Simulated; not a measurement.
**Effect of biaxial strain +3.00 %, plane normal [001], relaxed out of plane on BN**

Base system: BN in the zinc blende structure (space group F-43m, No. 216; a = 3.606 Å). Axes: x, y, z lie along the cube axes.

Perturbation: tensile biaxial strain of 3.00 % in the plane normal to [001], as in epitaxy on a mismatched substrate; the out-of-plane cell vector and the atoms relax.

The values are results of PBEsol (plane waves to 420 eV, PAW, no SOC), not measurements. k-mesh 16×16×16 (Γ-centred); smearing 0.05 eV (Fermi–Dirac).

```json
[
 {"quantity": "space group", "base": "F-43m (No. 216)", "changed": "I-4m2 (No. 119)", "shift": "–"},
 {"quantity": "energy relative to the base (free energy F)", "base": "0 meV/atom", "changed": "+28 meV/atom", "shift": "+28 meV/atom"},
 {"quantity": "pressure (mean of the normal stresses, compression positive)", "base": "0.00 GPa", "changed": "-16.00 GPa", "shift": "-16.00 GPa"},
 {"quantity": "band gap", "base": "4.30 eV", "changed": "3.52 eV", "shift": "-0.773 eV"},
 {"quantity": "gap character", "base": "–", "changed": "indirect, Γ → M", "shift": "–"},
 {"quantity": "smallest direct gap", "base": "8.81 eV", "changed": "8.15 eV", "shift": "-0.66 eV"},
 {"quantity": "electron mass", "base": "0.89 mₑ along k, 0.29 mₑ across (at X)", "changed": "0.84 mₑ along k, 0.30 mₑ across (at X)", "shift": "–"},
 {"quantity": "hole mass", "base": "–", "changed": "0.51 mₑ (at Γ)", "shift": "–"},
 {"quantity": "valence-band top at Γ (three highest levels, from the VBM)", "base": "0.00, 0.00, 0.00 eV", "changed": "0.00, -0.39, -0.39 eV", "shift": "–"},
 {"quantity": "valley order (the lowest conduction-band minima on the path, energy above the VBM, named in the base's zone)", "base": "X along ⟨100⟩ 4.30 eV", "changed": "X along [001] 3.52 eV; X along [100] 4.24 eV", "shift": "–"},
 {"quantity": "out-of-plane strain", "base": "–", "changed": "-1.40 %", "shift": "–"},
 {"quantity": "ratio −ε⊥/ε∥", "base": "–", "changed": "0.47", "shift": "–"},
 {"quantity": "mean in-plane stress (compression positive)", "base": "–", "changed": "-24.0 GPa", "shift": "–"}
]
```

Final structure (turned so that z lies along the plane normal):

```
CELL_PARAMETERS angstrom
      2.62609     0.00000     0.00000
      0.00000     2.62609     0.00000
      1.31304    -1.31304     1.77760
ATOMIC_POSITIONS crystal
  B  0.00000 0.00000 0.00000
  N  0.75000 0.75000 0.50000
```

Cost of the whole job for the changed cell (relaxation, final SCF and bands): very roughly 27 core-seconds.

Masses are band curvatures over ±0.01 Å⁻¹ around the edge. Along k means along the line from Γ to the band edge. No phonon test of stability was made. Labels are those of the standard path for the cell's own space group.

The program is a quantum-chemistry and plane-wave code.
